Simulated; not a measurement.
Functionals compared on CO on monolayer 1H MoS2, one in a 3x3 cell, started at the site 'bridge S-S (span 3.2 Å)', in the program (plane waves, PAW). The structure was relaxed with PBE; the other rows are single points on it, each with its references at the same level. Cutoff 420 eV (500 eV for r2SCAN). All four functionals used the same 2x2x1 mesh.

Host crystal: monolayer 1H MoS2, with a band gap (PBE, scalar-relativistic without spin-orbit coupling).

Slab: 29 atoms; k 2x2x1, smearing 0.01 eV, dipole-corrected; 1 atoms held, the rest relaxed; no symmetry held; no spin, no spin-orbit, no U, no dispersion correction. At the end no host atom lies within bonding distance. In PBE it is, or lies within 0.03 eV of, the lowest of the starts that converged. These notes are the PBE run's. Adsorption energies are against CO(g). A negative adsorption energy means that the adsorbate is more stable on the surface than in its reference.

| functional | adsorption energy (eV) | rough cost of the single point |
|---|---|---|
| PBE | -0.01 | – |
| RPBE | 0.00 | roughly 60 core-seconds |
| r2SCAN | [?] | around 2.2 core-minutes (rough) |
| HSE06 | -0.01 | roughly 40 core-minutes |

**Question.** Complete the blanks.

**Answer.** 
- r2SCAN, adsorption energy (eV): -0.02

The program is a quantum-chemistry and plane-wave code.
